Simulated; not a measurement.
```xyz
108
Lattice="7.7347 0.0004 0.1261 0.0005 7.7355 -0.0556 0.8236 1.3915 30.8373" Properties=species:S:1:pos:R:3 pbc="T T T"
Si     8.0103     7.6034     2.2107
Si     4.0536     7.7508     2.3616
Si     8.1010     3.8390     2.2776
Si     4.2043     3.7704     2.3909
P      2.2371     7.7931     1.0129
P      5.2460     8.1471     0.4897
P      2.3788     4.0279     0.9659
P      6.1422     3.4693     1.1493
Si     6.0769     1.9074     5.0306
Si     2.0803     1.8725     5.0251
Si     6.0838     5.7736     5.0437
Si     2.1908     5.7607     4.9535
Si     7.9926     1.8575     3.6041
Si     4.0679     1.9066     3.7933
Si     8.0134     5.7490     3.6724
Si     4.1849     5.7555     3.6486
Si     7.9311     7.7106     7.8041
Si     4.0816     7.7293     7.7047
Si     7.9216     3.8621     7.8271
Si     4.0656     3.8285     7.7212
Si     2.1440     7.6901     6.3388
Si     6.0514     7.7274     6.3759
Si     2.1255     3.8387     6.3488
Si     6.0337     3.8345     6.4030
Si     5.9653     1.9577    10.5430
Si     2.0810     1.9047    10.4732
Si     5.9272     5.8216    10.5107
Si     2.1095     5.7718    10.3872
Si     7.9134     1.9276     9.1966
Si     4.0468     1.9277     9.1400
Si     7.8901     5.7956     9.1851
Si     4.0576     5.7838     9.0560
Si     7.8768     7.7295    13.2162
Si     3.9716     7.7906    13.2071
Si     7.8509     3.9872    13.2871
Si     3.9312     3.9119    13.2028
Si     2.0937     7.6787    11.7634
Si     5.9288     7.7708    11.8676
Si     2.0476     3.8716    11.7902
Si     5.9187     3.9105    11.9035
P      5.9570     1.3096    15.5438
P      1.9344     2.1025    15.8772
P      5.7912     5.4053    15.9189
P      2.0341     6.0265    15.8771
Si     7.8677     1.9847    14.4938
Si     3.9420     2.0119    14.6136
Si     7.7815     5.8890    14.7439
Si     3.9547     5.8370    14.5373
Ti     3.9801     5.1008    29.3437
Ti     7.1163     3.5260    29.5713
Ti     2.4635     1.9560    29.3686
Ti     5.5531     8.1353    29.3107
Ti     0.9026     6.6213    29.2638
Ti     6.3905     5.7918    25.3586
Ti     1.7449     4.2471    25.3080
Ti     4.8547     2.7098    25.3773
Ti     7.9431     1.1639    25.4052
Ti     3.3000     7.3473    25.2741
Si     4.0790     5.0158    24.7222
Si     7.1771     3.4739    24.7700
Si     2.5415     1.9324    24.7192
Si     5.6337     8.1196    24.7212
Si     0.9834     6.5640    24.6668
Si     6.3081     5.8945    30.1311
Si     1.7100     4.2974    29.9662
Si     4.7203     2.7614    29.8868
Si     8.0736     8.7761    30.7350
Si     3.1769     7.3467    30.4661
Si     4.8103     6.5882    27.3471
Si     7.9116     5.0429    27.4498
Si     3.2557     3.4956    27.3610
Si     6.3670     1.9393    27.4569
Si     1.7174     8.1459    27.3143
Si     5.6012     4.2680    27.4289
Si     0.9309     2.7211    27.3766
Si     4.0337     8.8960    27.3361
Si     7.1414     7.3650    27.3955
Si     2.4946     5.8284    27.3283
Ti     4.8898     6.5542    22.4844
Ti     7.9848     5.0000    22.5242
Ti     3.3487     3.4609    22.4640
Ti     6.4439     1.9141    22.5395
Ti     1.8008     8.0986    22.4319
Ti     5.7329     4.2449    18.4361
Ti     1.1052     2.6195    18.3736
Ti     4.1847     1.0993    18.5055
Ti     7.2802     7.3338    18.4953
Ti     2.6401     5.7551    18.3990
Si     4.9878     6.5678    17.7008
Si     8.0895     4.9706    17.9943
Si     3.4143     3.4234    17.9280
Si     6.4808     1.9114    17.6728
Si     1.8646     7.9803    17.1664
Si     5.6536     4.2373    23.1177
Si     1.0207     2.6914    23.0523
Si     4.1137     1.1479    23.1142
Si     7.2039     7.3264    23.1218
Si     2.5566     5.7779    23.0651
Si     4.1594     4.9912    20.4315
Si     7.2444     3.4458    20.4724
Si     2.5991     1.8864    20.4232
Si     5.7037     8.0927    20.4375
Si     1.0663     6.5424    20.3659
Si     6.4744     5.7689    20.4561
Si     1.8329     4.2122    20.4004
Si     4.9236     2.6703    20.4551
Si     8.0238     1.1263    20.5154
Si     3.3814     7.3107    20.4097
```

The first 48 atoms are the substrate (Si), the rest the film (TiSi2-C49).

The numbers are results of PBE (plane waves to 420 eV, PAW), not measurements. Spin–orbit coupling is left out; the runs are not spin-polarised; PBE gaps are too small against experiment. Its k-point mesh 4×4×1, Fermi–Dirac width 0.05 eV.

Describe the bonding at the interfaces and give the barriers.

A periodic stack without vacuum, C49 TiSi2 (0 1 0) on silicon (0 0 1), P on 4 of 4 substrate sites at each interface (film strained to the substrate, started from cuts of the bulks and a machine-learned relaxation): substrate slab Si40P8, film Ti20Si40, surface cells [[2, 0], [2, 2]] and [[-1, 2], [-2, -1]], film strained by -3.3 and -2.5 %, outermost planes Si/Si and Si/Si as cut, which need not be the usual terminations and can put a slab off its formula.
- interface area = 59.8 Å²
- period = 30.83 Å
- gaps between the outermost planes at the two interfaces = 1.31 and 0.63 Å
- P–Si contacts across the interfaces within 1.22 times the sum of covalent radii = 10, mean 2.31 Å
- P–Ti contacts across the interfaces within 1.22 times the sum of covalent radii = 8, mean 2.66 Å
- Si–Si contacts across the interfaces within 1.22 times the sum of covalent radii = 1, mean 2.44 Å
- hole barrier (PBE) = 0.47 eV
- electron barrier (PBE) = 0.14 eV

The two interfaces differ and the silicon between them is only 12 atomic layers thick, P layers included, so the barriers belong to this thin stack as a whole, not to either interface alone or to a contact on thick silicon.
